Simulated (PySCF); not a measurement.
PySCF 2.14.0, unrestricted HF/def2-svp: Fe(Cl)2(NH3)2 ([NH3]->[Fe](<-[NH3])([Cl])[Cl]), charge 0, multiplicity 5, 11 atoms. The geometry is a generated start, not checked to be a minimum at this level.

```python
import time
import numpy
from pyscf import lib
from pyscf import gto, scf, dft, mp, cc, sgx
lib.logger.TIMER_LEVEL = 4
t0 = time.perf_counter()

mol = gto.M(
    atom='''
Fe     0.14940000     0.67230000     0.69300000
Cl     2.12010000     1.45820000     0.75840000
Cl    -1.43940000     1.23100000     1.98220000
N      0.43500000    -1.72740000     0.92210000
H      0.08910000    -2.30670000     0.16640000
H     -0.02820000    -2.02190000     1.77590000
H      1.42770000    -1.91310000     1.02780000
N     -0.60920000     1.08040000    -1.58040000
H     -1.35830000     1.76440000    -1.54880000
H     -0.94720000     0.27540000    -2.09440000
H      0.16100000     1.48740000    -2.10220000
''',
    basis='def2-svp',
    spin=4,
    max_memory=16000,
    verbose=4,
)
mf = scf.UHF(mol)
mf.max_cycle = 100
mf.chkfile = None
mf = mf.newton()
mf = mf.density_fit()
mf.kernel()
print('SCF converged:', mf.converged)
print('E(SCF) = %.10f' % mf.e_tot)
print('basis functions:', mol.nao_nr())
print('integrals held in memory:', getattr(mf, '_eri', None) is not None)
t1 = time.perf_counter()
print('wall of the SCF part: %.3f s' % (t1 - t0))
print('run ended')
```

```bash
OMP_NUM_THREADS=16 OPENBLAS_NUM_THREADS=1 python -u run.py
```

The program reports basis functions: 125.

Machine: one whole node, Arm Neoverse V2, 96 cores on 1 socket, no SMT, 1 L3 cache group.

On 16 threads, 1 BLAS thread this takes 14 s. Wall times, medians of two to five repeats, each run alone on the node (launch to exit). Processes are pinned to neighbouring cores unless said otherwise. Build: PyPI wheel: OpenMP (GNU), a bundled serial OpenBLAS 0.3.3 under its C layer, NumPy's threaded OpenBLAS held to generic ARMv8 kernels, libcint, Libxc. Other compilers and libraries give other times. Scratch files lie in a memory file system.

Make this run faster without changing its result beyond 1.0 meV/atom in energy, 0.050 in <S²>. Keep to 16 cores.

Several could match; the one computed here: going from newton = fitted Hessian to newton = off (default), the fastest among the values tried that keep the result.

```diff
-mf = mf.newton()
-mf = mf.density_fit()
```

Time: 14 s to 1.5 s (9.2× as fast). In the slow run, 141 density-fitted Coulomb and exchange builds take 12 s in all. Fock builds (products with the orbital Hessian counted alike) go from 190 to 42. These two results differ by: energy under 0.001 meV/atom, <S²> under 0.001. Others tried: newton = off (default) with density fitting for the Fock builds themselves (2.3 s). Launch, exit and the like take 0.39 s of the 1.5 s.
